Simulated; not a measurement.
The reference is Rb in the bcc (W type) structure (space group Im-3m, No. 229; a = 5.571 Å; relaxed with 0.1 eV smearing). Axes: x, y, z lie along the cube axes.

Level of theory: plane-wave PAW DFT at the PBEsol level (unnamed code 420 eV), no SOC.

One thing is altered: biaxial strain +2.50 %, plane normal [001], relaxed out of plane (Cartesian); in-plane vectors clamped, the third vector and the atoms free.

Question: What does the calculation give for the ratio −ε⊥/ε∥ after the change?

Answer: The ratio −ε⊥/ε∥ comes out as 1.48.

Question: Predict the new in-plane stress.

Answer: The mean in-plane stress (compression positive) is −0.046 GPa, a small tension.

No phonon test of stability was made. All final runs are without spin polarisation.
